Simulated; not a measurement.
Take a 16-atom supercell of InCuS₂ in the chalcopyrite structure (space group I-42d, No. 122; a = 5.577 Å, c = 11.234 Å) at its relaxed geometry as the base.

All numbers come from PBE, PAW, 420 eV (without spin-orbit coupling).

One neutral defect a cell, atoms relaxed at fixed cell.

One change was made to it. Results:

The pressure goes from zero to 0.9 GPa; the largest displacement of a host atom from its site in the perfect cell comes out as 0.61 Å.

Task: Name the change that was made.
A) H interstitial (started 2.26 Å from the nearest host atom)
B) S on a In site (antisite), symmetric start
C) O on a S site

Result: A, H interstitial (started 2.26 Å from the nearest host atom). For comparison, the pressure in the other runs: S on a In site (antisite), symmetric start gives -0.2 GPa; O on a S site gives -0.7 GPa.

The cell is small, so the values are those of an ordered compound at a high defect concentration; dilute-limit values will differ. The mesh was chosen for an insulator and is coarse for the gapless case. Defects with a symmetric start kept the site's symmetry and may sit on a saddle; the others started slightly shaken. No Hubbard U is applied and the magnetic state is the run's own (In4Cu4S7O not spin-polarised); small cells can't hold the antiferromagnetic order that many such compounds have, so gaps and moments can be off. All final runs are without spin polarisation. Gaps under 0.05 eV, about the width of the smearing, are given as zero.
